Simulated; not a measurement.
One structure in several materials: (100) film, 7 layers, bare. Model cells with vacuum, each cut from its own PBE crystal and relaxed in the symmetry of the start; in-plane lattice held, smallest surface cell. Spin was allowed only where a name says so.

Candidates: V (bcc); Mo (bcc); Li (bcc); Ba (bcc). Spin-orbit coupling is left out.

Put the candidates in order of work function, lowest first, for PBE.

Ba (bcc) (2.3 eV), Li (bcc) (3.0 eV), V (bcc) (3.8 eV), Mo (bcc) (3.9 eV)
